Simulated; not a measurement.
**What strain tensor (xx, yy, zz, yz, xz, xy) = (+0.00, −0.21, −0.34, +1.79, −0.99, −0.31) % does to Lu**

The reference is Lu in the hcp (Mg type) structure (space group P6_3/mmc, No. 194; a = 3.5061 Å, c = 5.4821 Å; relaxed with 0.1 eV smearing). Axes: x lies along a and z along c of the hexagonal cell.

The change: strain tensor (xx, yy, zz, yz, xz, xy) = (+0.00, −0.21, −0.34, +1.79, −0.99, −0.31) %; the atoms relax in the strained cell.

Calculations: DFT with PBE, PAW potentials and a 420 eV plane-wave cutoff, spin-orbit coupling left out, earlier PAW set. Settings: 19×19×11 k-points, 0.1 eV Fermi–Dirac smearing.

The space group changes from P6_3/mmc (No. 194) to P-1 (No. 2) and the shortest interatomic distance decreases by 0.0646 Å, from 3.407 Å to 3.343 Å. The energy rises by 5.0 meV/atom and the pressure (mean of the normal stresses, compression positive) goes from zero to 0.3 GPa. The band gap stays zero and the stress (xx, yy, zz, yz, xz, xy; compression positive) comes out as (0.2, 0.2, 0.5, -1.1, 0.6, 0.2) GPa.

Whether these cells are dynamically stable was not tested.
